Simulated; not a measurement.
A periodic model of amorphous B32N32Co:

```xyz
65
Lattice="8.7480 0.0000 0.0000 0.0000 8.7480 0.0000 0.0000 0.0000 8.7480" Properties=species:S:1:pos:R:3 pbc="T T T"
B      1.5044     8.5242     7.2418
B      1.2116     7.4280     0.5086
B      4.9810     4.6578     8.1565
B      3.9410     7.4591     4.1562
B      5.5759     0.4853     7.6424
B      8.3946     3.7018     1.3670
B      2.5255     5.3854     4.0282
B      6.7940     8.5703     3.6446
B      4.6651     0.8613     3.1425
B      4.2179     4.9714     5.7884
B      8.6723     6.2104     6.8000
B      8.1955     3.6165     4.3409
B      7.9973     1.7257     4.4746
B      6.7000     2.4348     8.4834
B      0.9999     5.0373     2.1007
B      3.1922     3.1877     5.1126
B      5.5399     6.4375     3.0347
B      3.3362     6.5908     6.5524
B      8.5328     6.3882     0.4741
B      8.6023     8.3700     5.4430
B      7.3221     5.1643     2.7523
B      4.0138     2.8869     1.6125
B      5.3121     4.9206     1.3316
B      3.5840     7.7598     8.4438
B      7.9176     8.7165     8.5492
B      5.1262     2.7362     6.6007
B      3.0072     6.7317     2.0523
B      6.8653     2.0669     2.3709
B      6.0503     7.0746     0.0724
B      3.8193     0.9046     5.6383
B      7.5737     6.3386     4.5952
B      1.2696     1.6846     5.5882
N      7.4115     7.4605     0.2754
N      2.8460     7.8300     7.1429
N      6.0618     0.7786     2.7752
N      7.4004     2.6508     3.5607
N      2.6950     1.8801     5.4725
N      4.8482     1.2867     6.6264
N      5.8326     3.3535     7.6896
N      7.8792     5.0115     4.1341
N      0.1441     5.6506     7.9327
N      2.6851     7.3225     0.7669
N      2.3758     4.0397     4.3313
N      5.6980     5.6730     0.2176
N      5.8895     5.1149     2.6344
N      8.3024     6.9593     5.6761
N      0.8991     0.3408     6.0510
N      0.1769     2.5824     5.1932
N      5.0327     8.0378     8.3382
N      4.2577     7.0475     2.7723
N      4.2990     3.9772     0.8633
N      1.0055     3.6210     1.8059
N      6.5833     7.1363     3.8102
N      3.8372     1.8501     2.4654
N      7.2837     2.7372     1.1120
N      4.1016     0.0789     4.4187
N      3.4261     6.2453     5.0149
N      2.0204     5.9081     2.7601
N      7.8591     0.3301     4.4424
N      6.9054     1.0062     8.0868
N      0.7352     8.5951     8.4608
N      4.5189     3.5890     5.5321
N      4.1061     5.4523     7.0930
N      8.2966     5.3113     1.6593
Co     2.1645     2.6770     2.9654
```

Computed with PBE, scalar-relativistic without spin-orbit coupling (plane waves to 420 eV, PAW). In the spin-polarised cell the level spacing at the Fermi energy can part levels of unlike spin.

It comes from a melt-quench run on a machine-learned potential (CHGNet), relaxed afterwards by DFT. N atoms were pushed apart under 1.9 Å during the dynamics, to hinder bonds among them. The hot cell started wider than the set density and was brought back towards it in steps. It is the lowest in DFT energy of 2 quenches. It is a model cell: composition and starting density were chosen by hand, and all elements were melted together. No dispersion term was used. Its density started from a set value of 2.12 and ended at 2.12 g/cm³. Cooling (nominally 730 K/ps over its main leg) ran many orders faster than in experiment, which tends to leave more defects and strain. Values belong to this one cell and scatter from quench to quench. The volume was held where the preparation left it, at a PBE pressure of -1.4 GPa (tension). Stress components on the final sampling reach 4.7 GPa. Cycles of charging lowered its energy after that relaxation.

Neighbours within B-B 1.97 Å, B-N 1.86 Å, B-Co 2.31 Å, N-N 1.70 Å, N-Co 2.36 Å, Co-Co 2.77 Å count as bonded. Two cations that share two anions don't count as bonded, nor two that share one unless they lie closer than B-B 1.80 Å, B-Co 2.25 Å, Co-Co 2.70 Å.

### Question
Give the coordination numbers, mean bond lengths and angles.

### Answer

```json
{
  "Mean coordination of B by anions": "2.94 (3 with 2, 28 with 3, 1 with 4); 2 close contacts or bonds to cations besides",
  "Mean coordination of N": "3.03 (1 with 2, 29 with 3, 2 with 4)",
  "Mean coordination of Co by anions": "3.00 (1 with 3)",
  "Mean B-N bond": "1.479 Å (spread 0.069 Å, 94 counted)",
  "Mean N-Co bond": "1.922 Å (spread 0.021 Å, 3 counted)",
  "Mean B-B bond": "1.766 Å (spread 0.000 Å, 1 counted)",
  "Bond angle at B": "mean 119.5°, spread 13.0°",
  "Bond angle at N": "mean 116.3°, spread 16.8°"
}
```

### Question
Which atoms depart from the most common coordination of their element?

### Answer
B3 has 4 (N44 1.48 Å, N63 1.59 Å, N39 1.63 Å, N51 1.74 Å); B11 has 2 (N41 1.28 Å, N46 1.40 Å); B19 has 4 (N41 1.53 Å, N33 1.56 Å, N64 1.62 Å, B2 1.77 Å); B22 has 2 (N51 1.35 Å, N54 1.35 Å); N41 has 2 (B11 1.28 Å, B19 1.53 Å); N57 has 4 (B4 1.57 Å, B18 1.58 Å, B7 1.59 Å, B10 1.69 Å); N64 has 4 (B21 1.47 Å, B15 1.54 Å, B19 1.62 Å, B6 1.64 Å).

### Question
What Bader charges do the atoms carry, from a run on one k-point at (1/4, 1/4, 1/4)?

### Answer
Means (range): B +2.15 e (+1.31 to +2.23), N -2.18 e (-2.28 to -1.97), Co +1.03 e (+1.03 to +1.03).
```
atom  charge (e)
----  ----------
B1         +2.20
B2         +1.31
B3         +2.17
B4         +2.17
B5         +2.19
B6         +2.15
B7         +2.19
B8         +2.22
B9         +2.19
B10        +2.15
B11        +2.08
B12        +2.21
B13        +2.21
B14        +2.17
B15        +2.19
B16        +2.20
B17        +2.20
B18        +2.17
B19        +1.69
B20        +2.22
B21        +2.23
B22        +2.12
B23        +2.22
B24        +2.21
B25        +2.16
B26        +2.19
B27        +2.22
B28        +2.17
B29        +2.22
B30        +2.22
B31        +2.21
B32        +2.22
N33        -2.17
N34        -2.19
N35        -2.16
N36        -2.23
N37        -2.20
N38        -2.20
N39        -2.14
N40        -2.23
N41        -2.04
N42        -2.20
N43        -2.00
N44        -2.22
N45        -2.26
N46        -2.28
N47        -2.24
N48        -2.18
N49        -2.19
N50        -2.24
N51        -2.14
N52        -1.97
N53        -2.19
N54        -2.08
N55        -2.20
N56        -2.17
N57        -2.16
N58        -2.22
N59        -2.26
N60        -2.16
N61        -2.15
N62        -2.21
N63        -2.16
N64        -2.22
Co65       +1.03
```
